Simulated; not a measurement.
The reference is ZnTe in the zinc blende structure (space group F-43m, No. 216; a = 6.179 Å). Axes: x, y, z lie along the cube axes.

(Cell as relaxed with PBE.)

Levels (PAW, earlier PAW set): PBE (420 eV, no SOC); PBEsol (420 eV, no spin-orbit coupling).

Each level relaxes its own structure.

```json
[
 {"base": "volume per atom", "PBE": "29.49 Å³", "PBEsol": "27.90 Å³"},
 {"base": "lattice parameter a", "PBE": "6.179 Å", "PBEsol": "6.066 Å"},
 {"base": "band gap", "PBE": "1.07 eV", "PBEsol": "1.23 eV"}
]
```

The change: a pure shear with ε_yz = ε_zy = 0.0073, atoms relaxed at fixed cell.

| quantity | PBE | PBEsol |
|---|---|---|
| band gap | 1.03 eV | 1.18 eV |
| electron mass (principal values) | 0.077 mₑ (at Γ) | 0.081, 0.083, 0.085 mₑ (at Γ) |
| valence-band top at Γ (three highest levels, from the VBM) | 0.00, -0.05, -0.09 eV | 0.00, -0.05, -0.10 eV |

PBE's band gap lies 0.15 eV below PBEsol's. Neither level is exact; PBEsol is the comparison here, not a measurement.

Spin-orbit coupling, missing from the scalar runs, can matter with Te. The cells carry an imposed strain or load. Effective masses come from finite differences of ±0.01 Å⁻¹. One number stands for values within 4 % of each other. Stability against distortions was not tested.
